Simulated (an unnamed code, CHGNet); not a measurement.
**Equilibrium lattice constant a of ZrO2 (P4₂/nmc, No. 137; high-temperature phase) at several levels of theory**

No measured value is used here.

```
level (code)            value (Å)
----------------------  ---------
CHGNet 0.3.0                3.645
LDA (unnamed code)                3.557
PBE (unnamed code)                3.621
PBEsol-D3(BJ) (unnamed code)      3.566
r²SCAN (unnamed code)             3.601
r²SCAN+rVV10 (unnamed code)       3.594
PBE0 (unnamed code)               3.589
```

Cutoffs and k meshes differ between the levels. The unnamed code's density-functional and Hartree–Fock values are scalar-relativistic unless marked +SOC, with PAW data made under PBE.

Machine-learned potentials (CHGNet 0.3.0) are trained on DFT data: a solid inside that data is no test of them.

The unnamed code is a quantum-chemistry and plane-wave program.
